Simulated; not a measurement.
The starting structures come from a database of crystals and need not be the phases stable at ambient conditions.

 Where the default PAW files enter, the runs use the earlier of the program's two default sets.

## Evanescent states of Mg(AlC)$_{2}$ (P-3m1, not sure to be the ambient phase, 5 atoms a cell, 11.6 Å³ an atom, -3 GPa at this level) along the normal of (111)

All values below come from r2SCAN (plane waves, PAW).

The gap is the functional's own. No spin-orbit coupling. Mid-gap values are interpolated on the energy grid.

Energies count from the valence-band top; κ is the least over a 6×6 mesh across the current.

```csv
E (eV),κ (1/Å),where
0.06,0.113,off Γ
0.17,0.151,Γ
0.28,0.168,Γ
0.39,0.183,Γ
0.49,…,Γ
0.60,…,Γ
0.71,…,Γ
0.82,…,Γ
0.94,…,off Γ
1.04,…,off Γ
1.16,…,off Γ
1.26,…,off Γ
1.38,…,off Γ
1.49,…,off Γ
1.59,…,off Γ
1.71,0.165,off Γ
1.81,0.145,off Γ
1.93,0.119,off Γ
2.04,0.082,off Γ
```

Complete the blanks.


- 0.49, κ (1/Å): 0.195
- 0.60, κ (1/Å): 0.206
- 0.71, κ (1/Å): 0.215
- 0.82, κ (1/Å): 0.223
- 0.94, κ (1/Å): 0.225
- 1.04, κ (1/Å): 0.219
- 1.16, κ (1/Å): 0.214
- 1.26, κ (1/Å): 0.207
- 1.38, κ (1/Å): 0.200
- 1.49, κ (1/Å): 0.192
- 1.59, κ (1/Å): 0.182
